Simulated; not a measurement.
A 16-atom cell of Ta(N,C) started in the rock salt structure, site fractions N 0.500, C 0.500, short-range order 0.00 in the first shell of the mixed sites (0 is the random value, a negative value favours unlike neighbours) but -1.00 in the second, where all neighbours are unlike, space group R-3m at the end, an ordered arrangement, reached from a slightly distorted start without symmetry (P1). The mixed sublattice has 8 sites.

The mixing enthalpy is taken against the end members in the rock salt type (which need not be the stable form of TaN), relaxed in the same cell and mesh, with TaN held in the symmetric form, which may not be a minimum.

Level of theory: PBE (plane waves to 420 eV, PAW). Spin–orbit coupling is left out; the runs are not spin-polarised. Its k-point mesh 5×5×5, Fermi–Dirac width 0.05 eV.

| cell | energy at zero smearing (eV) |
|---|---|
| TaN | -82543.441 |
| TaC | -81475.167 |
| Ta2CN | -82010.207 |

Question: Work out the mixing enthalpy per mixed site and the interaction parameter Ω of a regular solution.

Answer: With x = 4/8 of the second end member, ΔH = [-82010.207 − 4/8 × (-82543.441) − 4/8 × (-81475.167)] / 8 = -113 meV against the separate end members. Ω = ΔH / [x(1 − x)] = -451 meV. This is an effective value for this one ordered arrangement; a random solution can have another.
